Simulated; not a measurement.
Output of an unnamed-code run (abridged):

```
WARN dft: RAYON_NUM_THREADS=1 ignored (pool sized by the plan → 1); use --threads N
Pseudopotentials: kind: paw
Pseudopotential: Tl, paw, valence charge 13
Pseudopotential: Cl, paw, valence charge 7
Crystal: 2 atoms, lattice volume = 56.115 Å³
Basis set: ecut = 420 eV, 1045 PW (Γ), exchange–correlation on 54×54×54 points (8 copies of the dense FFT grid, shifted against one another)
Bands: 14, of which v1, the nominal top of the filled ones, is band 10 counted from 1 (9 counted from 0)
Symmetry: 8 space group operations
Space group: P4mm (ITA 99), of the structure as read, at distance tolerance 3.8e-5 Å
k-points: 40 of 343 (time reversal used)
PAW frozen core: Tl, regenerated for the run's functional, and the local potential with it
PAW frozen core: Cl, regenerated for the run's functional, and the local potential with it
Initial density: superposition of atomic densities (neutral atoms: chi_scale 0, normalization atom), corrected by the library's trained network
Initial wavefunctions: pseudopotential atomic-orbital guess
Eigensolver: davidson
Functional: x = pbesol(κ = 0.804, μ = 0.12345679012345678), c = pbesol(β = 0.046)
SCF iter   1: F=—  HF=-12358.325459 eV  |F-HF|=—  |Δ(HF+E_count)|=         —  Δρ=4.60e-3  dr2=2.08e-2  ethr=1.77e-3  ⟨swp⟩=6.0  Hψ=3132  notcnv=0
all-band conjugate gradients solve this SCF's bands
preconditioner: auto → none
SCF iter   2: F=—  HF=-12358.317041 eV  |F-HF|=—  |Δ(HF+E_count)|=   8.42e-3  Δρ=1.39e-3  dr2=1.01e-3  ethr=1.04e-4  ⟨swp⟩=2.1  Hψ=1251  notcnv=0
SCF iter   3: F=—  HF=-12358.316804 eV  |F-HF|=—  |Δ(HF+E_count)|=   2.36e-4  Δρ=5.72e-4  dr2=1.38e-4  ethr=5.05e-6  ⟨swp⟩=2.7  Hψ=960  notcnv=0
SCF iter   4: F=—  HF=-12358.316814 eV  |F-HF|=—  |Δ(HF+E_count)|=   9.86e-6  Δρ=1.77e-4  dr2=1.21e-5  ethr=6.89e-7  ⟨swp⟩=2.0  Hψ=783  notcnv=0
SCF iter   5: F=—  HF=-12358.316823 eV  |F-HF|=—  |Δ(HF+E_count)|=   9.09e-6  Δρ=1.77e-5  dr2=1.17e-7  ethr=6.03e-8  ⟨swp⟩=2.7  Hψ=911  notcnv=0
SCF iter   6: F=-12358.316823 eV  HF=-12358.316823 eV  |F-HF|=4.52e-9  |Δ(HF+E_count)|=   1.27e-7  Δρ=3.76e-6  dr2=1.23e-8  ethr=5.00e-10  ⟨swp⟩=4.4  Hψ=2075  notcnv=0
SCF 1 converged in 6 iterations: F = -12358.316823 eV  dr2 = 1.23e-8
SCF converged after 6 iterations
Free energy (F): -12358.316823 eV
Harris-Foulkes:  -12358.316823 eV  (|F-HF|=4.52e-9)
Internal energy: -12358.316823 eV  (E = F + TS)
E sigma→0 (E₀):  -12358.316823 eV
Fermi energy:    6.179713 eV
--- Per-component energies (eV) ---
  E_band       = -39.998542
  E_kinetic    = 491.311727
  E_local      = -1189.005317  (includes V_loc(G=0)·N_el)
  E_nonlocal   = 348.858281
  E_hartree    = 419.562221
  E_xc         = -334.733456
  E_vxc        = -263.163382  (∫ρ·V_xc dr)
  E_paw        = -10656.865555  (= ΣΔE_a)
  E_vpaw       = -267.125459  (= ΣTr[D̂ρ^β])
  E_aug_tail   = 0.000129  (compensation charges beyond the density's cutoff)
  E_ewald      = -1437.561550
  E_core_change = 0.116697  (= ΣΔE_core)
  E_smearing   = -0.000000  (= −TS)
  E_closure    = 0.000000  (closes the sum)
  Σ components = -12358.316823   (vs F -12358.316823, Δ=0.00e0)
--- Forces (eV/Å), atoms counted from 1 ---
  atom   1  Tl    -0.00000000     0.00000000    -0.00348013
  atom   2  Cl     0.00000000     0.00000000     0.00337605
  max |Σ_I F_I| component: 1.04e-4 eV/Å
--- Stress (GPa, compression-positive) ---
       -1.237931       0.000000      -0.000000
        0.000000      -1.237931       0.000000
       -0.000000       0.000000      -1.230749
  P = ⅓ Tr σ = -1.2355 GPa (-12.355 kbar)
  The stress holds the Pulay correction. Without it, at fixed plane waves, as pw.x and ABINIT print it: P = -1.2557 GPa
--- Band table (eV; the first three rows and the last of 40) ---
  k-point 0: bands = ["-8.6464", "-4.7661", "-4.7657", "-4.5148", "-4.5148", "-4.5144", "0.5210", "3.5876", "3.5876", "3.5917", "12.6251", "12.7604", "12.9180", "12.9180"]
  k-point 1: bands = ["-8.5996", "-4.7629", "-4.7319", "-4.5310", "-4.5310", "-4.5130", "0.3353", "3.6667", "3.6667", "3.7569", "11.0289", "12.6698", "12.6698", "12.8822"]
  k-point 2: bands = ["-8.4902", "-4.7564", "-4.6579", "-4.5668", "-4.5668", "-4.5097", "-0.0550", "3.8527", "3.8527", "4.2507", "8.9870", "12.1159", "12.1159", "13.2199"]
  k-point 39: bands = ["-8.1024", "-4.6943", "-4.6942", "-4.6671", "-4.4566", "-4.4562", "2.4548", "3.0604", "3.0644", "3.1917", "7.7853", "7.7933", "8.3426", "17.0915"]
```

The structure:

```
CELL_PARAMETERS angstrom
      3.82848     0.00000     0.00000
      0.00000     3.82848     0.00000
      0.00000     0.00000     3.82848
ATOMIC_POSITIONS crystal
  Tl 0.00000 0.00000 0.01306
  Cl 0.50000 0.50000 0.50000
```

**Question.** Write an input that gives this output.

**Answer.** Other spellings and defaults could give the same log, and not every line can be read from it. The input that was run (DFT, PBEsol, plane waves, default PAW files made with PBE):

Unnamed-code input:
```yaml
# TlCl
crystal:
  lattice:
    - [3.828480, 0.000000, 0.000000]
    - [0.000000, 3.828480, 0.000000]
    - [0.000000, 0.000000, 3.828480]
  atoms:
    - { symbol: Tl, position: [0.000000, 0.000000, 0.013060] }
    - { symbol: Cl, position: [0.500000, 0.500000, 0.500000] }
basis:
  ecutwfc: 420.0
kpoints:
  mp_grid:
    grid: [7, 7, 7]
hamiltonian:
  xc: pbesol
  pseudopotentials:
    kind: paw
scf:
  occupations:
    method: fermi_dirac
    width: 0.05
output:
  forces: true
  eigenvalues: true
  stress: true
```

The starting cell has typed, rounded lattice constants, without a prior relaxation at this level. Its lattice was rescaled by up to half a per cent. One atom was moved a little off its site on purpose. Spin-orbit coupling is off. The unnamed code's pressure includes its estimate of the finite-basis (Pulay) stress. Another mesh or the band path of this cell gives a smaller gap, so this value is not converged in the mesh.

The unnamed code is a quantum-chemistry and plane-wave program.
